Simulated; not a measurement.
## Lattice constant a of zinc-blende KBr (model structure) at several levels of theory

No measured value is used here.

```
level (code)         value (Å)
-------------------  ---------
LDA               ___
PBE             7.438
PBEsol          7.312
PBE-D3(BJ)      7.315
PBE-D4          7.340
rVV10           7.313
r²SCAN          7.376
HSE06             ___
```

**Question.** What belongs in the gaps?

**Answer.** 
- LDA, value (Å): 7.125
- HSE06, value (Å): 7.412

K meshes differ between the levels. The program's density-functional and Hartree–Fock values are scalar-relativistic unless marked +SOC, with PAW data made under PBE.

A model structure was made by putting elements into a prototype or built by hand; it is no filed structure, need not be a known phase, and can be a saddle point held by its symmetry.
